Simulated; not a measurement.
Band offset of GaP/GaAs (001) on GaAs by the potential line-up, from a (001) superlattice of 6 double layers of GaP and 6 of GaAs (both in the zinc blende type), in-plane lattice that of GaAs strained by -3 %; the cell holds Ga12P6As6. Offsets are the edge of GaAs less that of GaP.

Methods: PBE (plane waves to 420 eV, PAW); r2SCAN (plane waves to 500 eV, PAW); HSE06 (plane waves to 420 eV, PAW). Geometries and values that name no level are of the first. Scalar-relativistic, without spin–orbit coupling; PBE gaps are too small against experiment. Its k-point mesh 8×8×1, Fermi–Dirac width 0.01 eV. HSE06 ran on meshes of its own (5×5×4); its edges and gaps are taken over the mesh and over extra points off it, mostly where PBE has its edges.

```csv
quantity (eV),GaP,GaAs
valence edge over the bulk's mean potential (HSE06),2.892,1.557
conduction edge over the same (HSE06),5.060,2.734
```

In the superlattice the mean electrostatic potential energy in GaAs lies +1.783 eV against that in GaP (PBE).

Work out the offsets and the type of alignment.

Valence: 1.557 − (2.892) + (+1.783) = +0.45 eV. Conduction: 2.734 − (5.060) + (+1.783) = -0.54 eV. The junction is type I (straddling).
